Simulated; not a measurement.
Start of a relaxation of Ga(P,N) alloy cell Ga8NP7 (zinc blende start), prepared with a machine-learned potential:

```yaml
crystal:
  lattice:
    - [0.00000, 5.39865, 5.39865]
    - [5.39865, 0.00000, 5.39865]
    - [5.39865, 5.39865, 0.00000]
  atoms:
    - { symbol: Ga, position: [0.95866, 0.01378, 0.01378] }
    - { symbol: Ga, position: [0.99940, 0.00181, 0.49940] }
    - { symbol: Ga, position: [0.99940, 0.49940, 0.00181] }
    - { symbol: Ga, position: [0.99940, 0.49940, 0.49940] }
    - { symbol: Ga, position: [0.51378, 0.01378, 0.01378] }
    - { symbol: Ga, position: [0.51378, 0.01378, 0.45866] }
    - { symbol: Ga, position: [0.51378, 0.45866, 0.01378] }
    - { symbol: Ga, position: [0.50181, 0.49940, 0.49940] }
    - { symbol: P, position: [0.12970, 0.12030, 0.12030] }
    - { symbol: P, position: [0.12970, 0.12030, 0.62970] }
    - { symbol: P, position: [0.12970, 0.62970, 0.12030] }
    - { symbol: P, position: [0.12500, 0.62500, 0.62500] }
    - { symbol: N, position: [0.62500, 0.12500, 0.12500] }
    - { symbol: P, position: [0.62030, 0.12030, 0.62970] }
    - { symbol: P, position: [0.62030, 0.62970, 0.12030] }
    - { symbol: P, position: [0.62030, 0.62970, 0.62970] }
```

These are PBE (plane waves to 420 eV, PAW) values and carry that method's errors. Scalar-relativistic, without spin–orbit coupling. Its k-point mesh 4×4×4, Fermi–Dirac width 0.01 eV.

Held fixed: nothing of the cell; free forces relaxed under 0.03 eV/Å.

Q: What does it relax into, and how much energy is released?

A: The energy falls by 0.128 eV, and the end has space group F-43m, which the start had and the run cannot lower.

```yaml
crystal:
  lattice:
    - [0.00000, 5.39382, 5.39382]
    - [5.39382, 0.00000, 5.39382]
    - [5.39382, 5.39382, 0.00000]
  atoms:
    - { symbol: Ga, position: [0.96520, 0.01160, 0.01160] }
    - { symbol: Ga, position: [0.99927, 0.00218, 0.49927] }
    - { symbol: Ga, position: [0.99927, 0.49927, 0.00218] }
    - { symbol: Ga, position: [0.99927, 0.49927, 0.49927] }
    - { symbol: Ga, position: [0.51160, 0.01160, 0.01160] }
    - { symbol: Ga, position: [0.51160, 0.01160, 0.46520] }
    - { symbol: Ga, position: [0.51160, 0.46520, 0.01160] }
    - { symbol: Ga, position: [0.50218, 0.49927, 0.49927] }
    - { symbol: P, position: [0.12549, 0.12451, 0.12451] }
    - { symbol: P, position: [0.12549, 0.12451, 0.62549] }
    - { symbol: P, position: [0.12549, 0.62549, 0.12451] }
    - { symbol: P, position: [0.12500, 0.62500, 0.62500] }
    - { symbol: N, position: [0.62500, 0.12500, 0.12500] }
    - { symbol: P, position: [0.62451, 0.12451, 0.62549] }
    - { symbol: P, position: [0.62451, 0.62549, 0.12451] }
    - { symbol: P, position: [0.62451, 0.62549, 0.62549] }
```
